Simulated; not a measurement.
# Response to strain in CoSi

The parent structure is CoSi (space group P2_13, No. 198; a = 4.4311 Å; non-magnetic). Axes: x, y, z lie along the cube axes.

Strains are applied to the cell and any free atomic positions relax; under biaxial strain the out-of-plane vector relaxes too; under stress the whole cell relaxes.

All numbers come from PBE, PAW, 420 eV (without spin-orbit coupling), earlier PAW set.

Notes on the quantities. pressure: mean of the normal stresses, compression positive; energy relative to the base: free energy F.

```csv
variant,pressure,energy relative to the base,volume per atom
base,0.0 GPa,0 meV/atom,10.88 Å³
"biaxial strain +1.30 %, plane normal [001], relaxed out of plane",-3.2 GPa,+4.4 meV/atom,11.05 Å³
uniaxial strain ε_yy = −1.27 %,2.9 GPa,+2.1 meV/atom,10.74 Å³
uniaxial strain ε_zz = −4.59 %,12.1 GPa,+31 meV/atom,10.38 Å³
uniaxial strain ε_zz = −1.66 %,3.9 GPa,+3.6 meV/atom,10.69 Å³
tensor shear ε_xz = +2.24 %,0.3 GPa,+8.2 meV/atom,10.87 Å³
"uniaxial stress, 3 GPa tension along z",–,+1.2 meV/atom,10.93 Å³
```

Beyond what the load breaks, stability against distortions was not tested. Seeded moments were not kept for the base. The final runs are not spin-polarised.
